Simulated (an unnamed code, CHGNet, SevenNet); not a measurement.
## BaO2 (I4/mmm, No. 139): properties by level of theory

```
level (code)         lattice constant a (Å)  c axis length (Å)
-------------------  ----------------------  -----------------
CHGNet 0.3.0                          3.869              6.965
SevenNet-0                            3.868              6.970
LDA (unnamed code)                          3.734              6.641
PBE (unnamed code)                          3.835              6.924
PBEsol (unnamed code)                       3.774              6.754
PBE-D3(BJ) (unnamed code)                   3.808              6.848
```

The unnamed code's density-functional and Hartree–Fock values are scalar-relativistic unless marked +SOC, with PAW data made under PBE.

Computed values are for the static lattice.

The unnamed code is a first-principles code.
